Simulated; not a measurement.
**AlAs, point defects**

The reference is a 16-atom supercell of AlAs in the zinc blende structure (space group F-43m, No. 216; a = 5.728 Å) at its relaxed geometry.

One neutral defect a cell, atoms relaxed at fixed cell.

Computed with Kohn–Sham DFT with the PBE functional, run with PAW and 420 eV plane waves, no SOC.

| change | pressure | largest displacement of a host atom from its site in the perfect cell |
|---|---|---|
| perfect supercell | 0.0 GPa | – |
| Nb on a Al site | 1.5 GPa | (withheld) |
| Mg on a Al site | 1.3 GPa | 0.07 Å |
| As vacancy, symmetric start | -1.6 GPa | 0.09 Å |
| Al on a As site (antisite) | 1.5 GPa | 0.07 Å |

What belongs in the blanks?


- Nb on a Al site, largest displacement of a host atom from its site in the perfect cell: 0.06 Å

Other magnetic orders, which the real material may have, were not ruled out. In so small a cell the defect repeats every few ångströms: this is an ordered compound, not a dilute defect. A case with no gap was solved on a k-mesh chosen for an insulator, which is coarse for it. Defects with a symmetric start kept the site's symmetry and may sit on a saddle; the others started slightly shaken. Seeded moments were not kept for Mg on a Al site and As vacancy.
